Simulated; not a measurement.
A structure of Ge0.875Sn0.125 (zinc blende type, (001) cell of 16 atoms) strained to Ge (held in plane at the lattice of Ge; the alloy is one fixed pattern in a 16-atom cell, repeated, and so ordered) off equilibrium:

```yaml
crystal:
  lattice:
    - [8.15530, 0.00000, 0.00000]
    - [0.00000, 8.15530, 0.00000]
    - [0.00000, 0.00000, 5.93947]
  atoms:
    - { symbol: Ge, position: [0.00000, 0.00000, 0.00000] }
    - { symbol: Ge, position: [0.00000, 0.50000, 0.00000] }
    - { symbol: Ge, position: [0.50000, 0.00000, 0.00000] }
    - { symbol: Ge, position: [0.50000, 0.50000, 0.00000] }
    - { symbol: Ge, position: [0.25000, 0.00000, 0.25000] }
    - { symbol: Ge, position: [0.25000, 0.50000, 0.25000] }
    - { symbol: Ge, position: [0.75000, 0.00000, 0.25000] }
    - { symbol: Ge, position: [0.75000, 0.50000, 0.25000] }
    - { symbol: Sn, position: [0.25000, 0.25000, 0.50000] }
    - { symbol: Ge, position: [0.25000, 0.75000, 0.50000] }
    - { symbol: Ge, position: [0.75000, 0.25000, 0.50000] }
    - { symbol: Ge, position: [0.75000, 0.75000, 0.50000] }
    - { symbol: Ge, position: [0.00000, 0.25000, 0.75000] }
    - { symbol: Sn, position: [0.00000, 0.75000, 0.75000] }
    - { symbol: Ge, position: [0.50000, 0.25000, 0.75000] }
    - { symbol: Ge, position: [0.50000, 0.75000, 0.75000] }
```

Calculation: PBE (plane waves to 420 eV, PAW). No spin–orbit coupling. Its k-point mesh 4×4×5, Fermi–Dirac width 0.01 eV.

Question: What forces act on the atoms (eV/Å, in the order given), and what is the pressure?

Answer: 
```tsv
atom	Fx	Fy	Fz
Ge1	-0.018	1.058	0.780
Ge2	-0.018	-1.058	0.780
Ge3	0.020	0.015	-0.009
Ge4	0.020	-0.015	-0.009
Ge5	0.018	-1.058	-0.780
Ge6	0.018	1.058	-0.780
Ge7	-0.020	-0.015	0.009
Ge8	-0.020	0.015	0.009
Sn9	0.035	0.000	0.009
Ge10	1.078	0.000	-0.855
Ge11	-0.031	0.000	0.086
Ge12	-1.075	0.000	-0.781
Ge13	-1.078	0.000	0.855
Sn14	-0.035	0.000	-0.009
Ge15	1.075	0.000	0.781
Ge16	0.031	0.000	-0.086
```

Pressure: 2.20 GPa.
